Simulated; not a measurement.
The reference is ZrSe2 in the CdI2 type structure (space group P-3m1, No. 164; a = 3.660 Å, c = 5.841 Å; layered, stacked along the Cartesian z axis; relaxed with 0.1 eV smearing).

Structures relaxed with PBEsol-D3(BJ) (plane waves to 420 eV, PAW, no spin-orbit coupling).

Base:

Simulated powder pattern, Cu Kα1, λ = 1.54056 Å (kinematic, ideal powder, no thermal factors, no anomalous dispersion; the 10 strongest lines at most, above 2 %, up to 2θ = 90°):

```
2θ (°)  I/Imax (%)    hkl
------  ----------  -----
15.16           16  (001)
32.10          100  (011)
42.03           48  (102)
49.79           31  (110)
55.33           13  (103)
60.48           16  (201)
67.15           12  (022)
82.05           13  (121)
84.88           10  (114)
88.05           12  (212)
```

After one change:

Simulated powder pattern, Cu Kα1, λ = 1.54056 Å (kinematic, ideal powder, no thermal factors, no anomalous dispersion; the 10 strongest lines at most, above 2 %, up to 2θ = 90°):

| 2θ (°) | I/Imax (%) |
|---|---|
| 14.93 | 20 |
| 31.62 | 100 |
| 41.38 | 49 |
| 49.00 | 31 |
| 54.44 | 15 |
| 59.50 | 16 |
| 66.03 | 12 |
| 80.58 | 13 |
| 83.35 | 12 |
| 86.43 | 12 |

**Question.** What was done to the base?
A. isotropic strain −2.50 %
B. isotropic strain +1.50 %
C. isotropic strain −1.50 %
D. isotropic strain −2.00 %

**Answer.** B, isotropic strain +1.50 %. Its volume per atom is 23.62 Å³ against 22.59 Å³, and its space group is P-3m1 (No. 164).

Whether these cells are dynamically stable was not tested. The final runs are not spin-polarised.

The program is a first-principles code.
